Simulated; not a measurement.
Base system: ZrC in the rock salt structure (space group Fm-3m, No. 225; a = 4.669 Å; relaxed with 0.1 eV smearing). Axes: x, y, z lie along the cube axes.

Level of theory: Kohn–Sham DFT with the PBEsol functional, run with PAW and 420 eV plane waves, no spin-orbit coupling.

Perturbation: the cell is compressed by 1.00 % along z with no lateral relaxation; the atoms relax in the strained cell.

Problem. Predict the stress tensor and what it implies for the stiffness.

Solution. Stress of the strained cell less that of the base (GPa, compression positive):
```
    1.1     0.0     0.0
    0.0     1.1     0.0
    0.0     0.0     5.2
```

Then −Δσ_ii/ε with ε = -0.0100 gives relaxed-ion elastic constants: C33 ≈ 524 GPa, C13 ≈ 108 GPa and C23 ≈ 108 GPa.

Whether these cells are dynamically stable was not tested. The final runs are not spin-polarised.
